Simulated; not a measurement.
Start from GaAs in the zinc blende structure (space group F-43m, No. 216; a = 5.6656 Å).

Structures relaxed with r2SCAN, no SOC, earlier PAW set.

Base:

Simulated powder pattern, Cu Kα, λ = 1.54184 Å (kinematic, ideal powder, no thermal factors, no anomalous dispersion; the 14 strongest lines at most, above 2 %, up to 2θ = 90°):

| 2θ (°) | I/Imax (%) | hkl |
|---|---|---|
| 27.26 | 100 | (111) |
| 45.27 | 74 | (220) |
| 53.65 | 45 | (311) |
| 65.95 | 12 | (400) |
| 72.76 | 18 | (331) |
| 83.61 | 24 | (422) |
| 89.99 | 14 | (511) |

One thing is altered: Ir replaces 33.3 % of the As, ordered in a cell of 6 atoms (starting symmetry I-4m2) and fully relaxed.

Starting cell:

```yaml
crystal:
  lattice:
    - [0.00000, -2.81065, -2.81065]
    - [0.00000, -2.81065, 2.81065]
    - [-8.43196, 2.81065, 0.00000]
  atoms:
    - { symbol: Ir, position: [0.25000, 0.75000, 0.50000] }
    - { symbol: As, position: [0.58333, 0.08333, 0.16667] }
    - { symbol: As, position: [0.91667, 0.41667, 0.83333] }
    - { symbol: Ga, position: [0.00000, 0.00000, 0.00000] }
    - { symbol: Ga, position: [0.33333, 0.33333, 0.66667] }
    - { symbol: Ga, position: [0.66667, 0.66667, 0.33333] }
```

Question: How do the reflections move or split?

Answer: 
Simulated powder pattern, Cu Kα, λ = 1.54184 Å (kinematic, ideal powder, no thermal factors, no anomalous dispersion; the 14 strongest lines at most, above 2 %, up to 2θ = 90°):

```tsv
2θ (°)	d (Å)	I/Imax (%)	hkl
10.42	8.491	17	(002)
22.94	3.877	11	(101)
27.38	3.257	100	(103)
33.53	2.673	4.4	(112)
34.71	2.584	4.4	(105)
45.43	1.996	48	(116)
45.56	1.991	24	(200)
53.76	1.705	15	(109)
53.97	1.699	31	(213)
66.40	1.408	7.7	(220)
73.06	1.295	12	(219)
73.24	1.292	6.1	(303)
83.88	1.154	8.0	(2 0 12)
84.14	1.151	16	(316)
```

The indices refer to each structure's own conventional cell; one index is shown for lines that coincide. The cubic (400) line splits too, into (220) and a weaker (0 0 12) that is not among the 14 strongest. The lines from the cubic (511) have not vanished: they move just past 90°, out of the listed range. The space group is now I-4m2 (No. 119).

These are small ordered cells, not random alloys; other orderings at the same x differ. Whether these cells are dynamically stable was not tested. All final runs are without spin polarisation.
